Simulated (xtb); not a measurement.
xtb 6.7.1, GFN2-xTB: Ag(hfac)(C2H4) (C=C.FC(F)(F)C1=CC(=[O]->[Ag][O]1)C(F)(F)F), 21 atoms. The geometry is a generated start, not checked to be a minimum at this level.

* **method**: GFN2-xTB
* **--acc**: 1 (default)
* **--etemp (K)**: 300 (default)
* **detailed input (--input)**: none: ANC optimiser, Lindh (1995) Hessian, microcycle=20, maxdispl=1.0, hlow=0.01 (default)
* **basis functions**: 75
* **valence electrons**: 98

```xyz
21

Ag    -1.4394     1.0032     0.1827
F      2.8277     0.4487     2.5043
C      2.9848     0.3512     1.1775
F      3.8881    -0.6136     0.9663
F      3.5437     1.4971     0.7640
C      1.6234     0.1114     0.4764
C      1.5440    -0.9868    -0.3783
C      0.3652    -1.3284    -1.0444
C      0.4750    -2.6285    -1.8812
F     -0.6694    -2.9390    -2.4888
F      1.4173    -2.5339    -2.8320
F      0.8125    -3.6776    -1.1131
O     -0.7369    -0.7578    -1.0504
O      0.7424     0.9391     0.7686
H      2.4083    -1.6151    -0.5137
C     -3.5525     1.7917     0.1972
C     -2.8810     2.3581     1.2365
H     -3.7066     2.3382    -0.7256
H     -4.1888     0.9262     0.3510
H     -2.9677     1.9499     2.2391
H     -2.4902     3.3660     1.1640
```

Charge 0 and multiplicity 1 are set for this test and not shown to be the ground state.

The structure is relaxed from this start with --opt LEVEL for the levels crude, sloppy, loose, lax, normal, tight, vtight, extreme, once each. Up to the end of the extreme run atoms move by at most 0.92 Å along an axis.

Task: Which level is enough to come within 1 meV of the tightest end point?

Result: tight: 56 cycles against 66, ending 0.026 meV above.

| level | cycles | energy above the extreme run (meV) | gradient norm (eV/Å) |
|---|---|---|---|
| crude | 1 | 27 | 0.11 |
| sloppy | 1 | 27 | 0.11 |
| loose | 1 | 27 | 0.11 |
| lax | 1 | 27 | 0.11 |
| normal | 43 | 1.4 | 0.037 |
| tight | 56 | 0.026 | 0.011 |
| vtight | 63 | under 0.01 | 0.0062 |
| extreme | 66 | — | 0.0018 |
